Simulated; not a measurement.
Surface: Si(100) 2x1 dimer surface, one row of 4 dimers, 5 layers, bottom layer H-capped and fixed, every top atom capped by H; cell 7.7 x 15.3 Å; about 5 Å thick over its heavy atoms, 24 atoms held; the lower dihydride is canted and the layers over it are shifted sideways by a few tenths of an Å, alike in all states. The numbers are results of PBE-D3(BJ) (plane waves to 420 eV, PAW), not measurements. Sampling: 2x1x1 k points. The slab states were run without spin polarisation. Results hold for this slab, coverage and mesh. No zero-point or entropy terms are included. Relaxed states are local minima reached from one prepared geometry each.

End state of this step: H2O attacks the fragment of SiCl4 (once exchanged) and HCl forms. Atoms near the product:

```
atom    x (Å)   y (Å)   z (Å)
------  -----  ------  ------
H(61)   8.856   8.351   9.003
H(62)   8.797  12.131   9.009
H(63)   4.623  12.134   9.017
Si(a0)  4.760   7.994   9.755
Cl(a2)  7.965  10.391  11.339
Cl(a3)  6.513   6.902   9.820
Cl(a4)  3.330   6.944  10.821
O(b0)   5.070   9.398  10.601
H(b1)   6.764   9.957  11.023
H(b2)   4.421   9.623  11.288
```

What energy does it take to move HCl into the gas, one a cell, with the surface relaxed behind it, and what are its closest contacts before it leaves?

0.29 eV. Hydrogen-bond contacts: H(b1)...O(b0) 1.83 Å.
